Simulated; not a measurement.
In a bare CoAl wire along [100], square section, 5 atoms a period (one Co on the axis and four Al around it, so Al₄Co in composition), spin-degenerate bands cross the Fermi level 5 times between Γ and the zone edge.

Level of theory: PBE (plane waves to 420 eV, PAW). Mesh 1×1×22. No spin polarisation, so a magnetic state wasn't tested. Isolated but for its images some 11 Å away. An idealised model, cut from the bulk CoAl lattice and relaxed, with a period of 2.54 Å. It keeps the symmetry of its start and 5 atoms a period, so it need not be a minimum against all distortions.

**Question.** What are the conductance and the two-terminal resistance of a perfect, endless piece?

**Answer.** Each crossing on the half of the zone with k > 0 has a partner at −k, so it gives one mode in each direction. Counting spin there are 10 modes, each carrying e²/h = 38.74 μS. G = 10 × 38.74 = 387.4 μS and R = 1/G = 2.58 kΩ, whatever the length. Scattering by phonons, roughness and contacts can only raise R.
